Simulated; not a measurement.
The reference is Te (space group P3_121, No. 152; a = 4.317 Å, c = 5.957 Å; made of chains).

Calculations: Kohn–Sham DFT with the PBEsol functional, run with PAW and 420 eV plane waves, scalar-relativistic without spin-orbit coupling.

Before the change:

The band gap is nearly zero (0.009 eV on the k-mesh used) and the volume per atom comes out as 32.05 Å³.

Modification: a hydrostatic pressure of 30 GPa.

Question: Estimate the effect on the band gap and volume per atom.

Answer: The tiny band gap closes and the bands overlap, as the chains give way to a rhombohedral structure (R-3m); the volume per atom shrinks by 10.566 Å³ to 21.49 Å³.

A case with no gap was solved on a k-mesh chosen for an insulator, which is coarse for it. At 30 GPa the axis ratio c/a lies over 15 % from the base's, so the cell there is far from its starting form. With Te present, leaving out spin-orbit coupling can change the band edges. Load acts through the strain it causes; cell and atoms are relaxed under it. Whether these cells are dynamically stable was not tested. Competing high-pressure phases were not computed: the rhombohedral cell is only where this relaxation ended, and real tellurium is body-centred cubic at about this pressure. Along this pressure series the structure jumps between pressure 4.5 GPa and pressure 9 GPa; cells beyond that are another form of it. No dispersion term is included in the PBEsol runs. The zero or small gap of Te can change with the level of theory.
